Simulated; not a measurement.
Pair distribution function (Mg-O) of MgO (rock salt), cell Mg32O32, with the crystal as the starting point [in the run: it stayed crystalline; mean temperature 2351 K (target 2320 K); density 3.28 g/cm³, volume +9 % from the start crystal's; mean pressure 2.4 GPa against a target of 0; under uneven stress (diagonal components 0.9 GPa apart); Γ point only, which a denser mesh shifts by 0.0 GPa in pressure and 0.01 eV/Å in forces], from MD at 2351 K. The numbers are results of r2SCAN (plane waves, PAW), not measurements. Volume per atom 10.20 Å³, mean pressure 2.4 GPa.

| r (Å) | g(r) |
|---|---|
| 1.30 | 0.00 |
| 1.34 | 0.00 |
| 1.38 | 0.00 |
| 1.42 | 0.00 |
| 1.46 | 0.00 |
| 1.50 | 0.00 |
| 1.54 | 0.00 |
| 1.58 | 0.00 |
| 1.62 | 0.01 |
| 1.66 | 0.06 |
| 1.70 | 0.15 |
| 1.74 | 0.37 |
| 1.78 | 0.67 |
| 1.82 | 1.21 |
| 1.86 | 1.86 |
| 1.90 | 2.69 |
| 1.94 | 3.14 |
| 1.98 | 3.73 |
| 2.02 | 3.81 |
| 2.06 | 4.18 |
| 2.10 | 4.17 |
| 2.14 | 3.88 |
| 2.18 | 3.56 |
| 2.22 | 3.16 |
| 2.26 | 2.76 |
| 2.30 | 2.46 |
| 2.34 | 2.08 |
| 2.38 | 1.58 |
| 2.42 | 1.50 |
| 2.46 | 1.15 |
| 2.50 | 0.94 |
| 2.54 | 0.80 |
| 2.58 | 0.61 |
| 2.62 | 0.43 |
| 2.66 | 0.38 |
| 2.70 | 0.26 |
| 2.74 | 0.23 |
| 2.78 | 0.13 |
| 2.82 | 0.10 |
| 2.86 | 0.08 |
| 2.90 | 0.06 |
| 2.94 | 0.03 |
| 2.98 | 0.03 |
| 3.02 | 0.03 |
| 3.06 | 0.03 |
| 3.10 | 0.04 |
| 3.14 | 0.06 |
| 3.18 | 0.10 |
| 3.22 | 0.14 |
| 3.26 | 0.18 |
| 3.30 | 0.24 |
| 3.34 | 0.39 |
| 3.38 | 0.48 |
| 3.42 | 0.62 |
| 3.46 | 0.75 |
| 3.50 | 0.92 |
| 3.54 | 1.03 |
| 3.58 | 1.24 |
| 3.62 | 1.37 |
| 3.66 | 1.50 |
| 3.70 | 1.59 |
| 3.74 | 1.61 |
| 3.78 | 1.57 |
| 3.82 | 1.49 |
| 3.86 | 1.39 |
| 3.90 | 1.21 |
| 3.94 | 1.10 |
| 3.98 | 0.92 |
| 4.02 | 0.78 |
| 4.06 | 0.66 |
| 4.10 | 0.53 |
| 4.14 | 0.41 |
| 4.18 | 0.33 |
| 4.22 | 0.29 |
| 4.26 | 0.28 |
| 4.30 | 0.32 |

Problem. State where the first shell ends and the number of neighbours in it.

Solution. first minimum near 3.0 Å (g down to about 0.03); 6.0 O round each Mg and 6.0 Mg round each O in the shell, from n = 4πρ∫r²g(r)dr, where ρ is the number density of the neighbouring species alone (half that of all atoms).
